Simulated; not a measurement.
A bare Au wire along [110], 7 atoms a period, stretched and compressed along its axis from its relaxed period of 2.739 Å, atoms relaxed at each length.

Calculation: PBE (plane waves to 420 eV, PAW). Mesh 1×1×22. No spin polarisation. It repeats along c; a and b span vacuum. An idealised model, cut from the bulk lattice. Only distortions within the start's symmetry and period were free. Values not marked SOC lack spin–orbit coupling. Buckling under compression is shut out by symmetry and the short period. Energies are free energies at a Fermi–Dirac width of 0.05 eV, from the unstrained cell.

```json
[
 {"strain (%)": "-3.0", "energy (meV a period)": "+115", "axial force (nN)": "-4.93"},
 {"strain (%)": "-1.5", "energy (meV a period)": "+26", "axial force (nN)": "-2.16"},
 {"strain (%)": "0.0", "energy (meV a period)": "0", "axial force (nN)": "+0.01"},
 {"strain (%)": "+1.5", "energy (meV a period)": "+21", "axial force (nN)": "+1.53"},
 {"strain (%)": "+3.0", "energy (meV a period)": "+71", "axial force (nN)": "+2.32"},
 {"strain (%)": "+6.0", "energy (meV a period)": "+210", "axial force (nN)": "+3.22"}
]
```

The slope of the force at zero strain is 120 nN.
